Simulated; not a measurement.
## monoclinic ZrO2 (1 0 0) on silicon (0 0 1) (film strained to the substrate, faces as cut)

A periodic stack without vacuum, monoclinic ZrO2 (1 0 0) on silicon (0 0 1) (film strained to the substrate, faces as cut): substrate slab Si24, film Zr12O24, surface cells [[0, -1], [2, 1]] and [[0, 1], [-1, 0]], film strained by +1.7 and +4.4 %, faces Si/Si and O/O as cut (like faces can put a slab off its formula).

The start was prepared with a machine-learned potential, and the result is one local minimum, with the in-plane cell held and forces under 0.04 eV/Å; the film can end far from its bulk form. The negative conduction offsets belong to this strained, as-cut model: real ZrO2 films on silicon have their conduction edge above silicon's. Here the film's PBE conduction edge lies inside silicon's gap, close to the Fermi level, so charge can spill into the film and shift the line-up, on which the HSE06 offsets rest too.

Methods: PBE (plane waves to 420 eV, PAW); HSE06 (plane waves to 420 eV, PAW). Geometries and values that name no level are of the first. Spin–orbit coupling is left out; PBE gaps are too small against experiment. Its k-point mesh 4×4×1, Fermi–Dirac width 0.05 eV. HSE06 ran on meshes of its own (6×6×6, 3×3×3); its edges and gaps are taken over the mesh and over extra points off it, mostly where PBE has its edges.

- interface area: 29.9 Å²
- period: 32.25 Å
- gaps between the outermost planes at the two interfaces: 1.16 and 1.50 Å
- Si–Zr contacts across the interfaces within 1.22 times the sum of covalent radii: 4, mean 2.91 Å
- O–Si contacts across the interfaces within 1.22 times the sum of covalent radii: 3, mean 1.75 Å
- Fermi level over the substrate's valence edge (PBE): +0.13 eV
- valence offset, film less substrate (PBE): -3.36 eV
- conduction offset (PBE): -0.46 eV
- valence offset, film less substrate (HSE06 edges on the PBE line-up): -4.06 eV
- conduction offset (HSE06 edges on the PBE line-up): -0.16 eV
- spin-polarised check at this geometry: falls back to no moment

```yaml
crystal:
  lattice:
    - [5.46995, 0.00018, -0.03103]
    - [0.00004, 5.46985, 0.09063]
    - [1.86576, 0.77651, 32.25673]
  atoms:
    - { symbol: Si, position: [0.94485, 0.98409, 0.06544] }
    - { symbol: Si, position: [0.45391, 0.49272, 0.06459] }
    - { symbol: Si, position: [0.10457, 0.34876, 0.03124] }
    - { symbol: Si, position: [0.79572, 0.66858, 0.02487] }
    - { symbol: Si, position: [0.41964, 0.96367, 0.15285] }
    - { symbol: Si, position: [0.92202, 0.46450, 0.14752] }
    - { symbol: Si, position: [0.66931, 0.21415, 0.10776] }
    - { symbol: Si, position: [0.19594, 0.73695, 0.10780] }
    - { symbol: Si, position: [0.89448, 0.94431, 0.23513] }
    - { symbol: Si, position: [0.39560, 0.44374, 0.23454] }
    - { symbol: Si, position: [0.15216, 0.20866, 0.19251] }
    - { symbol: Si, position: [0.66403, 0.69962, 0.19241] }
    - { symbol: Si, position: [0.36741, 0.92246, 0.32007] }
    - { symbol: Si, position: [0.87023, 0.42489, 0.31907] }
    - { symbol: Si, position: [0.62848, 0.18292, 0.27744] }
    - { symbol: Si, position: [0.13536, 0.68463, 0.27698] }
    - { symbol: Si, position: [0.83901, 0.90586, 0.40636] }
    - { symbol: Si, position: [0.34815, 0.40015, 0.40235] }
    - { symbol: Si, position: [0.10078, 0.16115, 0.36193] }
    - { symbol: Si, position: [0.61127, 0.66655, 0.36192] }
    - { symbol: Si, position: [0.29368, 0.87175, 0.48841] }
    - { symbol: Si, position: [0.81678, 0.38642, 0.49010] }
    - { symbol: Si, position: [0.56748, 0.15100, 0.44883] }
    - { symbol: Si, position: [0.07758, 0.62085, 0.44515] }
    - { symbol: Zr, position: [0.78744, 0.65726, 0.55592] }
    - { symbol: Zr, position: [0.27305, 0.56983, 0.63324] }
    - { symbol: Zr, position: [0.77036, 0.16561, 0.63298] }
    - { symbol: Zr, position: [0.28126, 0.07956, 0.57071] }
    - { symbol: O, position: [0.05045, 0.90187, 0.52604] }
    - { symbol: O, position: [0.09381, 0.27690, 0.66583] }
    - { symbol: O, position: [0.59183, 0.44185, 0.66529] }
    - { symbol: O, position: [0.48379, 0.84381, 0.52967] }
    - { symbol: O, position: [0.01844, 0.37420, 0.59040] }
    - { symbol: O, position: [0.04521, 0.86489, 0.60756] }
    - { symbol: O, position: [0.53926, 0.88821, 0.60678] }
    - { symbol: O, position: [0.51368, 0.37311, 0.58885] }
    - { symbol: Zr, position: [0.58584, 0.64814, 0.71877] }
    - { symbol: Zr, position: [0.06568, 0.52702, 0.78774] }
    - { symbol: Zr, position: [0.56604, 0.13253, 0.78812] }
    - { symbol: Zr, position: [0.08572, 0.04597, 0.71879] }
    - { symbol: O, position: [0.76126, 0.93828, 0.68633] }
    - { symbol: O, position: [0.89226, 0.23714, 0.82055] }
    - { symbol: O, position: [0.38902, 0.40824, 0.81998] }
    - { symbol: O, position: [0.26140, 0.77009, 0.68650] }
    - { symbol: O, position: [0.80280, 0.35151, 0.74590] }
    - { symbol: O, position: [0.84914, 0.82301, 0.76085] }
    - { symbol: O, position: [0.34993, 0.85032, 0.76088] }
    - { symbol: O, position: [0.30276, 0.32884, 0.74568] }
    - { symbol: Zr, position: [0.37790, 0.61450, 0.87336] }
    - { symbol: Zr, position: [0.84625, 0.47361, 0.94503] }
    - { symbol: Zr, position: [0.37573, 0.10213, 0.93841] }
    - { symbol: Zr, position: [0.88510, 0.00573, 0.87398] }
    - { symbol: O, position: [0.55938, 0.90265, 0.84149] }
    - { symbol: O, position: [0.64529, 0.21718, 0.97300] }
    - { symbol: O, position: [0.15228, 0.30119, 0.97841] }
    - { symbol: O, position: [0.05847, 0.73606, 0.84115] }
    - { symbol: O, position: [0.60058, 0.31874, 0.89709] }
    - { symbol: O, position: [0.63968, 0.79061, 0.91694] }
    - { symbol: O, position: [0.14681, 0.81038, 0.91713] }
    - { symbol: O, position: [0.10642, 0.29460, 0.90052] }
```
